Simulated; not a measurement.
Base system: Li$_{2}$Se in the anti-fluorite structure (space group Fm-3m, No. 225; a = 6.006 Å). Axes: x, y, z lie along the cube axes.

Calculations: plane-wave PAW DFT at the PBE level (unnamed code 420 eV), no spin-orbit coupling.

Base values:

The electron mass comes out as 0.63 mₑ along k, 0.32 mₑ across (at X) and the band gap is 2.98 eV. The pressure is 0.00 GPa.

The change: biaxial strain +2.50 %, plane normal [001], relaxed out of plane (Cartesian); in-plane vectors clamped, the third vector and the atoms free.

**Question.** How does this affect the electron mass, band gap, pressure and hole mass?

**Answer.** The electron mass changes from 0.63 mₑ along k, 0.32 mₑ across (at X) to 0.60 mₑ along k, 0.34 mₑ across (at X); the band gap decreases by 0.13 eV to 2.85 eV; the pressure (mean of the normal stresses, compression positive) goes from zero to -1.17 GPa; the hole mass amounts to 0.36 mₑ out of plane, 0.82 mₑ in plane (at Γ).

Masses are band curvatures over ±0.01 Å⁻¹ around the edge. Along k means along the line from Γ to the band edge. Semilocal Kohn–Sham gaps tend to fall short of experiment. No phonon test of stability was made.
